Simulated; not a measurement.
Generalised stacking-fault line: CaF2 (fluorite), {111} plane, cut in the gap of 0.80 Å between Ca and F layers, slip along 1/2<110>

Calculation: PBE (plane waves to 420 eV, PAW).

One fault in a tilted periodic cell of 18 layers (19.091 Å high, held); atoms relax along the normal alone, which with the held height raises the peaks somewhat. Slip vector 3.897 Å long. k-points: Γ-centred 8×8×2 mesh; occupations: Fermi-Dirac, 0.050 eV; spin polarisation not allowed. Scalar-relativistic, no spin-orbit coupling.

```
fraction of slip | γ (mJ/m²)
    0.000 |  0
    0.083 | ### 214
    0.167 | ########## 785
    0.250 | ################### 1429
    0.333 | ######################### 1918
    0.417 | ############################# 2212
    0.500 | ############################## 2310
    0.583 | ############################# 2212
    0.667 | ######################### 1917
    0.750 | ################### 1429
    0.833 | ########## 785
    0.917 | ### 214
```

The highest fault energy on the line is 2310 mJ/m² at 0.50 of the slip, the inner minima (faults that can rest on this line) comes out as none on the points computed and the steepest rise (ideal shear stress of rigid slip, from neighbouring points) is 20 GPa. The pressure of the held cell at the peak is 4.16 GPa.
